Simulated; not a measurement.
**A computed series for GaCuSe2: response to strain**

The reference is GaCuSe$_{2}$ in the chalcopyrite structure (space group I-42d, No. 122; a = 5.672 Å, c = 11.263 Å). Axes: x, y, z lie along a, b, c of the conventional cell.

Strains are applied to the cell and any free atomic positions relax; under biaxial strain the out-of-plane vector relaxes too.

Method: PBE/PAW, spin-orbit coupling left out, earlier PAW set.

Notes on the quantities. energy relative to the base: free energy F; pressure: mean of the normal stresses, compression positive.

| change | energy relative to the base | volume per atom | pressure |
|---|---|---|---|
| base | 0 meV/atom | 22.65 Å³ | 0.0 GPa |
| biaxial strain −0.62 %, plane normal [001], relaxed out of plane | +0.4 meV/atom | 22.52 Å³ | 0.3 GPa |
| isotropic strain −4.67 % | +100 meV/atom | 19.62 Å³ | 12.2 GPa |
| isotropic strain −3.63 % | +58 meV/atom | 20.27 Å³ | 8.7 GPa |
| uniaxial strain ε_xx = −5.24 % | +17 meV/atom | 21.46 Å³ | 3.6 GPa |
| uniaxial strain ε_yy = −0.81 % | +0.4 meV/atom | 22.46 Å³ | 0.5 GPa |
| uniaxial strain ε_zz = −3.32 % | [?] | 21.90 Å³ | [?] |

Task: Fill in the withheld entries from the trend.

Result: 
- uniaxial strain ε_zz = −3.32 %, energy relative to the base: +6.8 meV/atom
- uniaxial strain ε_zz = −3.32 %, pressure: 2.2 GPa

No phonon test of stability was made. All final runs are without spin polarisation.
